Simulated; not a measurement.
The reference is Ca3BiN in the anti-perovskite structure (space group Pm-3m, No. 221; a = 4.8441 Å). Axes: x, y, z lie along the cube axes.

Now apply this change: biaxial strain +1.09 %, plane normal [001], relaxed out of plane (Cartesian); in-plane vectors clamped, the third vector and the atoms free.

Levels (PAW): PBEsol (420 eV, without spin-orbit coupling); PBEsol+SOC (420 eV, noncollinear with spin-orbit coupling).

The geometry is relaxed with PBEsol.

| Item | Result |
|---|---|
| PBEsol band gap | 0.27 eV |
| PBEsol pressure | -1.0 GPa |

What does PBEsol+SOC give at this geometry for the band gap and pressure?

The band gap changes from 0.27 eV to zero; the pressure stays -1.0 GPa.

Single points use the geometry relaxed with PBEsol. Differences between runs with and without spin-orbit coupling are approximate. With Bi present, leaving out spin-orbit coupling can change the band edges. No phonon test of stability was made. Gaps under 0.05 eV, about the width of the smearing, are given as zero. The zero or small gap of Ca3BiN under biaxial strain +1.09 %, plane normal [001], relaxed out of plane can change with the level of theory.
